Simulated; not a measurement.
Cell and atoms of liquid or glassy (it is in mid-quench) Nb$_{24}$As$_{24}$: The frame is taken from the quench, at a set temperature of 2175 K (mean kinetic temperature of the ramp that ends there 2378 K), run with the CHGNet potential and a short-range wall. The volume is set by the preparation, not predicted. It is a model cell: composition and starting density were chosen by hand, and all elements were melted together. Levels lie close to the Fermi energy in this frame, and no moments were tried. The stretch lasted under a few ps.

```
CELL_PARAMETERS angstrom
      9.53756     0.00000     0.00000
      0.00000     9.53756     0.00000
      0.00000     0.00000     9.53756
ATOMIC_POSITIONS crystal
  Nb 0.98489 0.36076 0.12326
  Nb 0.54681 0.52579 0.71086
  Nb 0.07517 0.62229 0.96022
  Nb 0.55977 0.25222 0.64051
  Nb 0.45236 0.17888 0.31987
  Nb 0.31909 0.05281 0.58353
  Nb 0.82604 0.17656 0.86864
  Nb 0.00053 0.43662 0.46610
  Nb 0.84960 0.89464 0.65913
  Nb 0.24851 0.88825 0.92694
  Nb 0.28938 0.40604 0.73693
  Nb 0.28619 0.45470 0.26804
  Nb 0.06398 0.85409 0.17600
  Nb 0.71036 0.32252 0.32610
  Nb 0.77309 0.65231 0.79735
  Nb 0.55515 0.65163 0.99513
  Nb 0.75021 0.67721 0.29903
  Nb 0.11333 0.16536 0.72854
  Nb 0.50442 0.47832 0.46095
  Nb 0.20499 0.13604 0.22810
  Nb 0.48752 0.31392 0.96769
  Nb 0.98667 0.89943 0.88728
  Nb 0.74220 0.95665 0.28786
  Nb 0.53762 0.86982 0.73074
  As 0.29276 0.87746 0.37019
  As 0.71535 0.92686 0.89670
  As 0.62029 0.04957 0.48616
  As 0.25643 0.59791 0.49396
  As 0.29544 0.69174 0.11817
  As 0.55837 0.48497 0.19370
  As 0.82414 0.75148 0.06055
  As 0.73540 0.41453 0.95353
  As 0.39497 0.12506 0.80334
  As 0.05768 0.11544 0.01463
  As 0.98985 0.55062 0.72359
  As 0.66595 0.72968 0.56402
  As 0.51740 0.80555 0.27467
  As 0.86667 0.17931 0.59710
  As 0.24461 0.29189 0.46980
  As 0.41618 0.05265 0.08433
  As 0.66583 0.13698 0.11321
  As 0.94490 0.81065 0.45562
  As 0.95722 0.18874 0.32440
  As 0.22060 0.36552 0.01482
  As 0.98884 0.58083 0.24167
  As 0.75293 0.40085 0.56269
  As 0.11991 0.87961 0.65006
  As 0.36953 0.67081 0.80048
```

Computed with PBE, scalar-relativistic without spin-orbit coupling (plane waves to 420 eV, PAW). Sampling: one k-point at (1/4, 1/4, 1/4); Fermi-Dirac width 0.1 eV; no spin polarisation. One k-point is coarse where levels lie close to the Fermi energy, as here: forces can move by some tenths of an eV/Å on a denser mesh.

Task: What static pressure (without the ions' kinetic part) does the frame have on this sampling and cutoff?

Result: 10.84 GPa

Task: What forces act on the atoms?

Result: 
| atom | Fx | Fy | Fz |
|---|---|---|---|
| Nb1 | -1.33 | -1.59 | -1.55 |
| Nb2 | 1.37 | -0.04 | 2.57 |
| Nb3 | 0.27 | -0.99 | 0.88 |
| Nb4 | 0.72 | -1.91 | 0.11 |
| Nb5 | 1.27 | 1.51 | 0.16 |
| Nb6 | -0.12 | -1.40 | -3.34 |
| Nb7 | 0.16 | -0.57 | 1.01 |
| Nb8 | 1.09 | -0.74 | 0.40 |
| Nb9 | -2.03 | 3.64 | -0.42 |
| Nb10 | 2.37 | 1.10 | -0.82 |
| Nb11 | -1.20 | -0.59 | -0.52 |
| Nb12 | -0.88 | -0.30 | -2.17 |
| Nb13 | 0.35 | -0.57 | 1.69 |
| Nb14 | 1.26 | -1.45 | -1.70 |
| Nb15 | 0.99 | 0.79 | 2.21 |
| Nb16 | 0.84 | 0.71 | 0.22 |
| Nb17 | -1.59 | -1.70 | 1.40 |
| Nb18 | -1.16 | -0.20 | 0.86 |
| Nb19 | -1.17 | 0.30 | -1.82 |
| Nb20 | -0.46 | -0.42 | 0.28 |
| Nb21 | 0.38 | -0.06 | 0.99 |
| Nb22 | -1.18 | -1.28 | 0.82 |
| Nb23 | 1.84 | -0.02 | -0.25 |
| Nb24 | -2.29 | 0.29 | -0.54 |
| As25 | -1.25 | 0.50 | 0.14 |
| As26 | -0.52 | 0.90 | 0.91 |
| As27 | -1.26 | -0.75 | 2.04 |
| As28 | -0.70 | 0.53 | 0.59 |
| As29 | -0.29 | 0.47 | -0.08 |
| As30 | -0.97 | -0.43 | 0.44 |
| As31 | 0.59 | 0.15 | -0.77 |
| As32 | 1.03 | 1.22 | -0.34 |
| As33 | -0.36 | 0.35 | 3.06 |
| As34 | -1.03 | -0.23 | -1.09 |
| As35 | 2.15 | -1.38 | -1.32 |
| As36 | -0.66 | -1.66 | -2.06 |
| As37 | 0.75 | 0.21 | -0.87 |
| As38 | 0.86 | -1.03 | 1.37 |
| As39 | -0.09 | -0.28 | 1.45 |
| As40 | -0.42 | -0.62 | -0.43 |
| As41 | 0.37 | 0.76 | -0.91 |
| As42 | 1.61 | -0.82 | -4.73 |
| As43 | -0.60 | -0.58 | 0.17 |
| As44 | 0.71 | 0.83 | -1.37 |
| As45 | 1.60 | 1.60 | -0.30 |
| As46 | 0.60 | 3.17 | 1.37 |
| As47 | 1.58 | 0.96 | 0.98 |
| As48 | -3.20 | 1.61 | 1.31 |
(forces in eV/Å)
